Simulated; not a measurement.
A geometry from early in the relaxation of CH3 on the 1x1 (110) surface of bcc Nb, one in a 2x2 cell, started at the site 'bridge Nb-Nb (span 3.3 Å)'.

```yaml
crystal:
  lattice:
    - [5.73464, 0.00000, 0.00000]
    - [-1.91155, 5.40667, 0.00000]
    - [0.00000, 0.00000, 26.50000]
  atoms:
    - { symbol: Nb, position: [0.25000, 0.25000, 0.37163] }
    - { symbol: Nb, position: [0.25000, 0.75000, 0.37163] }
    - { symbol: Nb, position: [0.75000, 0.25000, 0.37163] }
    - { symbol: Nb, position: [0.75000, 0.75000, 0.37163] }
    - { symbol: Nb, position: [0.00000, 0.00000, 0.45524] }
    - { symbol: Nb, position: [0.00000, 0.50000, 0.45524] }
    - { symbol: Nb, position: [0.50000, 0.00000, 0.45524] }
    - { symbol: Nb, position: [0.50000, 0.50000, 0.45524] }
    - { symbol: Nb, position: [0.25000, 0.25000, 0.54476] }
    - { symbol: Nb, position: [0.25000, 0.75000, 0.54476] }
    - { symbol: Nb, position: [0.75000, 0.25000, 0.54476] }
    - { symbol: Nb, position: [0.75000, 0.75000, 0.54476] }
    - { symbol: Nb, position: [0.00000, 0.00000, 0.62837] }
    - { symbol: Nb, position: [0.00000, 0.50000, 0.62837] }
    - { symbol: Nb, position: [0.50000, 0.00000, 0.62837] }
    - { symbol: Nb, position: [0.50000, 0.50000, 0.62837] }
    - { symbol: C, position: [0.25000, 0.25000, 0.69629] }
    - { symbol: H, position: [0.42961, 0.25000, 0.71026] }
    - { symbol: H, position: [0.21519, 0.41498, 0.71026] }
    - { symbol: H, position: [0.10520, 0.08502, 0.71026] }
```

Set-up: 20 atoms, 6.8 Å thick at the start under the adsorbate (thin: gaps and levels are the slab's own); mesh 5x5x1; 0.1 eV smearing; dipole correction on; one frame; no symmetry held; no spin, no spin-orbit, no U, no dispersion correction.

Q: Which of the free atoms feel forces over three tenths of the largest with PBE, and what are they? Held atoms (counted from 1): 1, 2, 3, 4, 5, 6, 7, 8.

A: 

```tsv
atom	Fx (eV/Å)	Fy	Fz
C17	-0.21	-0.06	-1.39
Nb12	-0.07	-0.08	-0.68
H20	-0.16	-0.33	0.54
H18	0.40	0.03	0.45
H19	-0.13	0.34	0.48
```
